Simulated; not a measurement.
```
Co
1.0
    2.49317     0.00000     0.00000
   -1.24658     2.15914     0.00000
    0.00000     0.00000    22.24237
Co
11
Direct
  0.00000   0.00000   0.00052
  0.33333   0.66667   0.09161
  0.00000   0.00000   0.18220
  0.33333   0.66667   0.27302
  0.00000   0.00000   0.36367
  0.33333   0.66667   0.45451
  0.00000   0.00000   0.54516
  0.33333   0.66667   0.63599
  0.00000   0.00000   0.72657
  0.33333   0.66667   0.81766
  0.66667   0.33333   0.90909
```
Starting moments (μB, in the order of the record's atoms Co Co Co Co Co Co Co Co Co Co Co): 1.7 1.7 1.7 1.7 1.7 1.7 1.7 1.7 1.7 1.7 1.7.

Method: PBE (plane waves to 420 eV, PAW). Scalar-relativistic, without spin–orbit coupling. Its k-point mesh 27×27×4, Fermi–Dirac width 0.1 eV.

This stack holds a planar fault. Which, and at what energy?

1 × E fault in 2H of Co (started ferromagnetic), layers chhhhhhhhcc; about 125 mJ/m² each.
